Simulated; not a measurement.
Band offsets of HgTe less CdTe at a (001) junction, both in the zinc blende type on the lattice of CdTe, plain interfaces, from a 6/6 superlattice relaxed at PBE. Every level ran on that geometry; hybrids on coarser meshes.

Levels used, each named beside its values: PBE (plane waves to 420 eV, PAW); HSE06 (plane waves to 420 eV, PAW); HSE06 with spin-orbit coupling (plane waves to 420 eV, PAW). Geometries and values that name no level are of the first. Values not marked SOC have no spin–orbit coupling. Its k-point mesh 7×7×1, Fermi–Dirac width 0.01 eV. HSE06 ran on meshes of its own (4×4×3, 4×4×1); its edges and gaps are taken over the mesh and over extra points off it, mostly where PBE has its edges.

```
level      valence offset (eV)  conduction offset (eV)  alignment
---------  -------------------  ----------------------  ---------
HSE06                    +0.50                       –          –
HSE06+SOC                +0.55                       –          –
```

HgTe is a semimetal with inverted bands: its s-like level lies below the top of the p-like levels. With no true gap on the HgTe side, no conduction offset or alignment type is given.
